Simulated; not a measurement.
Start of a relaxation of (MgS)2/(ZnSe)8 zinc blende (001) superlattice on MgS (MgS held in this type, which need not be the stable form):

```yaml
crystal:
  lattice:
    - [4.02922, 0.00000, 0.00000]
    - [0.00000, 4.02922, 0.00000]
    - [0.00000, 0.00000, 28.76259]
  atoms:
    - { symbol: Mg, position: [0.00000, 0.00000, 0.00000] }
    - { symbol: S, position: [0.50000, 0.00000, 0.04953] }
    - { symbol: Mg, position: [0.50000, 0.50000, 0.09905] }
    - { symbol: S, position: [0.00000, 0.50000, 0.14858] }
    - { symbol: Zn, position: [0.00000, 0.00000, 0.19840] }
    - { symbol: Se, position: [0.50000, 0.00000, 0.24852] }
    - { symbol: Zn, position: [0.50000, 0.50000, 0.29864] }
    - { symbol: Se, position: [0.00000, 0.50000, 0.34876] }
    - { symbol: Zn, position: [0.00000, 0.00000, 0.39888] }
    - { symbol: Se, position: [0.50000, 0.00000, 0.44900] }
    - { symbol: Zn, position: [0.50000, 0.50000, 0.49911] }
    - { symbol: Se, position: [0.00000, 0.50000, 0.54923] }
    - { symbol: Zn, position: [0.00000, 0.00000, 0.59935] }
    - { symbol: Se, position: [0.50000, 0.00000, 0.64947] }
    - { symbol: Zn, position: [0.50000, 0.50000, 0.69959] }
    - { symbol: Se, position: [0.00000, 0.50000, 0.74970] }
    - { symbol: Zn, position: [0.00000, 0.00000, 0.79982] }
    - { symbol: Se, position: [0.50000, 0.00000, 0.84994] }
    - { symbol: Zn, position: [0.50000, 0.50000, 0.90006] }
    - { symbol: Se, position: [0.00000, 0.50000, 0.95018] }
```

Level of theory: PBE (plane waves to 420 eV, PAW). No spin–orbit coupling. Its k-point mesh 6×6×1, Fermi–Dirac width 0.01 eV.

Held fixed: cell quantities a, b, angles; free forces relaxed under 0.02 eV/Å.

### Question
What does it relax into, and how much energy is released?

### Answer
The energy falls by 0.103 eV, and the end has space group Pmm2, which the start had and the run cannot lower.

```yaml
crystal:
  lattice:
    - [4.02922, 0.00000, 0.00000]
    - [0.00000, 4.02922, 0.00000]
    - [0.00000, 0.00000, 28.78677]
  atoms:
    - { symbol: Mg, position: [0.00000, 0.00000, 0.00417] }
    - { symbol: S, position: [0.50000, 0.00000, 0.05379] }
    - { symbol: Mg, position: [0.50000, 0.50000, 0.10335] }
    - { symbol: S, position: [0.00000, 0.50000, 0.15260] }
    - { symbol: Zn, position: [0.00000, 0.00000, 0.19757] }
    - { symbol: Se, position: [0.50000, 0.00000, 0.24761] }
    - { symbol: Zn, position: [0.50000, 0.50000, 0.29765] }
    - { symbol: Se, position: [0.00000, 0.50000, 0.34772] }
    - { symbol: Zn, position: [0.00000, 0.00000, 0.39787] }
    - { symbol: Se, position: [0.50000, 0.00000, 0.44793] }
    - { symbol: Zn, position: [0.50000, 0.50000, 0.49809] }
    - { symbol: Se, position: [0.00000, 0.50000, 0.54816] }
    - { symbol: Zn, position: [0.00000, 0.00000, 0.59832] }
    - { symbol: Se, position: [0.50000, 0.00000, 0.64838] }
    - { symbol: Zn, position: [0.50000, 0.50000, 0.69854] }
    - { symbol: Se, position: [0.00000, 0.50000, 0.74859] }
    - { symbol: Zn, position: [0.00000, 0.00000, 0.79875] }
    - { symbol: Se, position: [0.50000, 0.00000, 0.84879] }
    - { symbol: Zn, position: [0.50000, 0.50000, 0.89896] }
    - { symbol: Se, position: [0.00000, 0.50000, 0.94898] }
```
